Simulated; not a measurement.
Time series of an NVE run of SiC (zinc blende; 3C polytype), cell Si32C32, started from the crystal [in the run: it stayed crystalline; density 3.12 g/cm³, volume +3 % from the start crystal's]. Level of theory: PBE (plane waves, PAW). Free energies are counted from the first row's. On the run's last frame a denser k-mesh moved the forces by 0.051 eV/Å rms, the static pressure by -0.18 GPa and the free energy by -64 meV/atom, which is about how far such values are converged.

```csv
t (fs),F − F0 (eV),E_kin (eV),P (GPa),gap at the supercell's Γ (eV)
0.0,0.000,6.090,0.43,0.89
30.0,-1.450,7.535,-0.10,0.96
60.0,-2.672,8.755,-0.07,1.00
90.0,-1.177,7.266,-0.05,1.00
120.0,-1.315,7.401,-0.09,0.96
150.0,-0.990,7.077,-0.25,0.97
180.0,-2.664,8.746,-0.14,0.95
210.0,0.489,5.604,0.23,0.88
240.0,-2.630,8.714,0.11,0.97
270.0,-1.418,7.504,-0.12,0.91
300.0,-1.098,7.185,0.16,0.90
330.0,-0.818,6.906,0.20,0.95
360.0,-0.925,7.014,0.27,0.99
390.0,-1.475,7.559,0.06,1.00
420.0,-1.013,7.101,0.19,1.05
450.0,-1.894,7.981,-0.03,0.91
480.0,-0.930,7.017,0.06,0.92
510.0,-0.987,7.076,0.30,0.89
540.0,-1.616,7.701,-0.24,0.85
570.0,-1.470,7.557,0.19,0.94
600.0,-0.734,6.821,0.27,0.94
630.0,-1.709,7.796,-0.09,1.03
660.0,-2.208,8.294,0.09,0.97
690.0,-1.562,7.647,0.13,1.09
720.0,-1.253,7.341,0.17,0.94
750.0,-1.019,7.106,0.12,1.03
780.0,-0.829,6.915,0.33,0.95
810.0,-1.098,7.184,-0.12,0.93
840.0,-1.611,7.697,0.37,0.98
870.0,-1.377,7.462,-0.16,0.94
900.0,-0.826,6.913,0.00,0.89
930.0,-1.569,7.656,0.21,0.91
960.0,-0.850,6.937,0.25,1.05
990.0,-1.102,7.191,0.51,1.01
1020.0,-2.466,8.548,-0.25,1.05
1050.0,-2.160,8.247,0.10,0.99
1080.0,-0.925,7.009,-0.20,0.88
1110.0,-0.912,7.000,0.07,0.83
1140.0,-1.601,7.687,0.04,0.90
1170.0,-0.763,6.850,0.26,0.96
1200.0,-1.478,7.564,0.36,0.92
1230.0,-1.388,7.474,-0.09,1.04
1260.0,-1.250,7.335,0.27,1.03
1290.0,-0.158,6.246,0.28,1.02
1320.0,-2.493,8.577,0.32,1.04
1350.0,-0.679,6.765,0.15,0.95
1380.0,-2.164,8.246,0.02,0.93
1410.0,-1.233,7.320,0.09,0.87
1440.0,-2.305,8.388,0.14,1.01
1470.0,-0.693,6.780,0.11,0.94
1500.0,-1.886,7.969,0.00,1.02
1530.0,-2.213,8.297,-0.18,0.93
1560.0,-1.060,7.146,-0.04,1.08
1590.0,-1.045,7.132,0.23,0.99
1620.0,-2.047,8.131,-0.32,1.02
1650.0,-0.941,7.026,0.35,0.96
1680.0,-0.541,6.627,0.22,0.85
1710.0,-1.006,7.093,0.32,0.96
1740.0,-1.642,7.726,0.22,0.89
1770.0,-0.294,6.382,-0.22,0.92
1800.0,-2.759,8.840,-0.02,0.94
1830.0,-1.037,7.122,0.09,1.04
1860.0,-0.963,7.051,0.23,0.98
1890.0,-2.247,8.327,-0.09,1.04
1920.0,-1.441,7.527,0.39,1.00
1950.0,-1.400,7.484,0.14,0.84
1980.0,-1.985,8.067,0.06,0.98
2010.0,-1.751,7.836,0.15,0.87
2040.0,-0.278,6.365,0.02,0.90
2070.0,-1.165,7.250,0.26,0.99
2100.0,-0.969,7.053,-0.15,1.02
2130.0,-1.528,7.615,0.34,1.05
2160.0,-0.891,6.977,0.01,1.08
2190.0,-1.959,8.043,0.16,0.95
```

Question: Estimate the mean temperature and pressure of the run and judge its energy conservation.

Answer: With 3N − 3 = 189 degrees of freedom, T = 2⟨E_kin⟩/((3N − 3)k_B) = 910 ± 1 K over all steps; mean pressure 0.09 ± 0.01 GPa; F + E_kin drifts by -0.01 meV/atom per ps, negligible against the mean kinetic energy. The gap at the supercell's Γ point averages 0.95 eV.
